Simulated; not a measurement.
Start from SrCl2 in the fluorite structure (space group Fm-3m, No. 225).

```
CELL_PARAMETERS angstrom
      0.00000     3.52050     3.52050
      3.52050     0.00000     3.52050
      3.52050     3.52050     0.00000
ATOMIC_POSITIONS crystal
  Sr 0.00000 0.00000 0.00000
  Cl 0.25000 0.25000 0.25000
  Cl 0.75000 0.75000 0.75000
```

Cartesian axes are those of the cell as printed.

Method: PBE, PAW, cutoff 420 eV, no spin-orbit coupling.

Strains are applied to the cell and any free atomic positions relax.

One change was made to it. Results:

| quantity | base | after |
|---|---|---|
| energy relative to the base (free energy F) | 0 meV/atom | +0.4 meV/atom |
| shortest interatomic distance | 3.049 Å | 3.032 Å |

Which of these changes matches the shifts?
A) tensor shear ε_xy = +1.71 %
B) tensor shear ε_xy = +0.29 %
C) tensor shear ε_xy = +0.57 %
D) tensor shear ε_xy = +1.14 %

D, tensor shear ε_xy = +1.14 %. For comparison, the shortest interatomic distance in the other runs: tensor shear ε_xy = +0.29 % gives 3.045 Å; tensor shear ε_xy = +1.71 % gives 3.024 Å; tensor shear ε_xy = +0.57 % gives 3.040 Å.

No phonon test of stability was made.
